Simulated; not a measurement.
The parent structure is BeS in the zinc blende structure (space group F-43m, No. 216).

```
CELL_PARAMETERS angstrom
      0.00000     2.43799     2.43799
      2.43799     0.00000     2.43799
      2.43799     2.43799     0.00000
ATOMIC_POSITIONS crystal
  S  0.75000 0.75000 0.75000
  Be 0.00000 0.00000 0.00000
```

Cartesian axes are those of the cell as printed.

Method: Kohn–Sham DFT with the PBE functional, run with PAW and 420 eV plane waves, no spin-orbit coupling.

Before the change:

- Smallest direct gap: 5.61 eV
- Band gap: 3.15 eV
- Valence-band top at Γ: 0.00, 0.00, 0.00 eV

Modification: tensile biaxial strain of 0.65 % in the plane normal to [111], as in epitaxy on a mismatched substrate; the out-of-plane cell vector and the atoms relax.

Q: Estimate the effect on the smallest direct gap.

A: The smallest direct gap shrinks by 0.08 eV to 5.53 eV.

Q: What does the calculation give for the out-of-plane strain after the change?

A: The out-of-plane strain comes out as -0.24 %.

Q: Estimate the effect on the energy relative to the base.

A: The energy rises by 0.8 meV/atom.

Q: Predict the new band gap.

A: The band gap shrinks by 0.02 eV, from 3.15 eV to 3.13 eV.

Q: What does the calculation give for the valence-band top at Γ after the change?

A: The valence-band top at Γ (three highest levels, from the VBM) changes from 0.00, 0.00, 0.00 eV to 0.00, -0.06, -0.06 eV.

Stability against distortions was not tested.
